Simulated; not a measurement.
Consider the energy of the reaction as written. Reaction: 8 cell B → cell A. A negative value means that the right-hand side lies lower.

Cell A: a slab of SnTe (rock salt, Fm-3m) cut along (100), 32 atoms, square cell of 4.53 Å (20.5 Å²), symmetry Pmn2₁, 48.6 Å thick under 15 Å of vacuum, in-plane vectors held at the crystal's; planes from bottom to top: SnTe × 16; all atoms within 0.5 Å of the crystal's sites, so no reconstruction; spin state with PBE: run without spin, k-point mesh 5×5×1.
```
CELL_PARAMETERS angstrom
      4.53257     0.00000     0.00000
      0.00000     4.53257     0.00000
      0.00000     0.00000    63.74307
ATOMIC_POSITIONS crystal
  Sn 0.02360 0.00000 0.12114
  Te 0.47256 0.50000 0.11869
  Te 0.97553 0.00000 0.16893
  Sn 0.50605 0.50000 0.16717
  Sn 0.02547 0.00000 0.22121
  Te 0.47891 0.50000 0.22022
  Te 0.98099 0.00000 0.27114
  Sn 0.51859 0.50000 0.27047
  Sn 0.02306 0.00000 0.32220
  Te 0.48089 0.50000 0.32184
  Te 0.98202 0.00000 0.37294
  Sn 0.52182 0.50000 0.37274
  Sn 0.02285 0.00000 0.42363
  Te 0.48215 0.50000 0.42356
  Te 0.98257 0.00000 0.47465
  Sn 0.52293 0.50000 0.47463
  Sn 0.02293 0.00000 0.52537
  Te 0.48257 0.50000 0.52535
  Te 0.98215 0.00000 0.57644
  Sn 0.52285 0.50000 0.57637
  Sn 0.02182 0.00000 0.62726
  Te 0.48202 0.50000 0.62706
  Te 0.98089 0.00000 0.67816
  Sn 0.52306 0.50000 0.67780
  Sn 0.01859 0.00000 0.72953
  Te 0.48099 0.50000 0.72886
  Te 0.97891 0.00000 0.77978
  Sn 0.52547 0.50000 0.77879
  Sn 0.00605 0.00000 0.83283
  Te 0.47553 0.50000 0.83107
  Te 0.97256 0.00000 0.88131
  Sn 0.52360 0.50000 0.87886
```

Cell B: a sheet of composition Sn2Te2 laid out as a (100) plane of SnTe (rock salt, Fm-3m), 4 atoms, square cell of 4.53 Å (20.5 Å²), symmetry Pmn2₁, 3.2 Å thick under 16 Å of vacuum, in-plane vectors held at the crystal's; planes from bottom to top: SnTe × 2; all atoms within 0.5 Å of the crystal's sites, so no reconstruction; a model cell; spin state with PBE: run without spin, k-point mesh 5×5×1.
```xyz
4
Lattice="4.5326 0.0000 0.0000 0.0000 4.5326 0.0000 0.0000 0.0000 19.1829" Properties=species:S:1:pos:R:3 pbc="T T T"
Sn     0.0749     0.0000     8.2104
Te     2.1914     2.2663     7.9891
Te     4.4577     0.0000    11.1938
Sn     2.3412     2.2663    10.9725
```

All numbers come from an electronic-structure code, plane waves with PAW, the program's default PAW set, cutoff 420 eV, 500 eV for r2SCAN. The structures are at rest with PBE, within the held lattices; other levels are single points on them. Neutral cells; Fermi-Dirac smearing of at most 0.05 eV in the solids, energies taken to zero width. The lattices are those relaxed with PBE or held as stated, so at other levels the solids can be strained, which adds to the spread. Larger cells are relaxed from a start prepared with the learned potential CHGNet, on a coarser mesh till forces fall under 0.03 eV/Å, which some starts already meet. A dispersion term (D3(BJ), or D4 for r2SCAN) was computed beside these levels and is taken off wherever the name lacks it. No zero-point or thermal terms. Cells are local rest points, mostly with their start's symmetry. The runs are scalar-relativistic, without spin-orbit coupling. Values are for these cell sizes. Both cells have symmetry Pmn2₁ and got no random move, so less symmetric positions, which may lie lower, weren't tried.

Question: Estimate the value that r2SCAN returns for this input.

Answer: -2.44 eV, for 8 cell B → cell A.

Question: How does the value move with the functional?

Answer: 
```json
[
 {"Method": "PBE", "value (eV)": "-1.86", "less r2SCAN": "0.58"}
]
```

The levels span 0.58 eV, from r2SCAN (-2.44) to PBE (-1.86).
